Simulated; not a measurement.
A structure of Ru 8H (hchhhhhc) (a stacking that need not occur in nature) off equilibrium:

```
CELL_PARAMETERS angstrom
      2.69463     0.00000     0.00000
     -1.34731     2.33362     0.00000
      0.00000     0.00000    17.60123
ATOMIC_POSITIONS crystal
  Ru 0.00000 0.00000 0.00000
  Ru 0.66667 0.33333 0.12500
  Ru 0.33333 0.66666 0.25000
  Ru 0.66667 0.33333 0.37500
  Ru 0.33333 0.66666 0.50000
  Ru 0.66667 0.33333 0.62500
  Ru 0.33333 0.66666 0.75000
  Ru 0.66667 0.33333 0.87500
```

Calculation: PBE (plane waves to 420 eV, PAW). Scalar-relativistic, without spin–orbit coupling; the runs are not spin-polarised. Its k-point mesh 21×21×3, Fermi–Dirac width 0.05 eV.

Q: What forces act on the atoms (eV/Å, in the order given), and what is the pressure?

A: 
```tsv
atom	Fx	Fy	Fz
Ru1	0.000	0.000	0.000
Ru2	0.000	0.000	-0.111
Ru3	0.000	0.000	0.457
Ru4	0.000	0.000	-0.130
Ru5	0.000	0.000	0.000
Ru6	0.000	0.000	0.130
Ru7	0.000	0.000	-0.457
Ru8	0.000	0.000	0.111
```

Pressure: -0.96 GPa.
